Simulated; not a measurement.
## A computed series for BN: response to strain

Base system: BN in the zinc blende structure (space group F-43m, No. 216).

```yaml
crystal:
  lattice:
    - [0.00000, 1.80284, 1.80284]
    - [1.80284, 0.00000, 1.80284]
    - [1.80284, 1.80284, 0.00000]
  atoms:
    - { symbol: B, position: [0.00000, 0.00000, 0.00000] }
    - { symbol: N, position: [0.25000, 0.25000, 0.25000] }
```

Cartesian axes are those of the cell as printed.

Strains are applied to the cell with its other strains held at zero, and any free atomic positions relax.

Method: plane-wave PAW DFT at the PBEsol level (unnamed code 420 eV), no spin-orbit coupling.

Notes on the quantities. energy relative to the base: free energy F.

| change | energy relative to the base | gap character | electron mass | smallest direct gap | band gap |
|---|---|---|---|---|---|
| base | 0 meV/atom | – | 0.89 mₑ along k, 0.29 mₑ across (at X) | 8.81 eV | 4.30 eV |
| uniaxial strain ε_zz = −3.00 % | +13 meV/atom | indirect, Γ → M | 0.83 mₑ along k, 0.30 mₑ across (at X) | 8.62 eV | 3.77 eV |
| uniaxial strain ε_zz = −2.00 % | +5.9 meV/atom | indirect, Γ → M | 0.85 mₑ along k, 0.30 mₑ across (at X) | 8.68 eV | 3.95 eV |
| uniaxial strain ε_zz = −1.50 % | +3.3 meV/atom | indirect, Γ → M | 0.86 mₑ along k, 0.30 mₑ across (at X) | 8.71 eV | 4.04 eV |
| uniaxial strain ε_zz = −1.00 % | +1.5 meV/atom | indirect, Γ → M | 0.87 mₑ along k, 0.30 mₑ across (at X) | 8.74 eV | 4.12 eV |
| uniaxial strain ε_zz = −0.50 % | +0.4 meV/atom | indirect, Γ → M | 0.88 mₑ along k, 0.30 mₑ across (at X) | 8.77 eV | 4.21 eV |
| uniaxial strain ε_zz = +1.00 % | +1.4 meV/atom | indirect, Γ → X | 0.88 mₑ along k, 0.29 mₑ across (at X) | 8.70 eV | … |
| uniaxial strain ε_zz = +1.50 % | +3.2 meV/atom | indirect, Γ → X | 0.88 mₑ along k, 0.30 mₑ across (at X) | … | 4.15 eV |
| uniaxial strain ε_zz = +2.50 % | +8.9 meV/atom | indirect, Γ → X | 0.88 mₑ along k, 0.30 mₑ across (at X) | … | 4.05 eV |
| uniaxial strain ε_zz = +3.00 % | +13 meV/atom | indirect, Γ → X | 0.88 mₑ along k, 0.30 mₑ across (at X) | 8.51 eV | 4.00 eV |

Problem. Some entries are withheld; estimate them.

Solution. 
- uniaxial strain ε_zz = +1.00 %, band gap: 4.20 eV
- uniaxial strain ε_zz = +1.50 %, smallest direct gap: 8.65 eV
- uniaxial strain ε_zz = +2.50 %, smallest direct gap: 8.55 eV

Masses are band curvatures over ±0.01 Å⁻¹ around the edge. Along k means along the line from Γ to the band edge. Stability against distortions was not tested. k-point labels under gap character follow each cell's own Brillouin zone; the X given with the masses is the cubic cell's label. M of the compressed cells is the cubic X point along z.
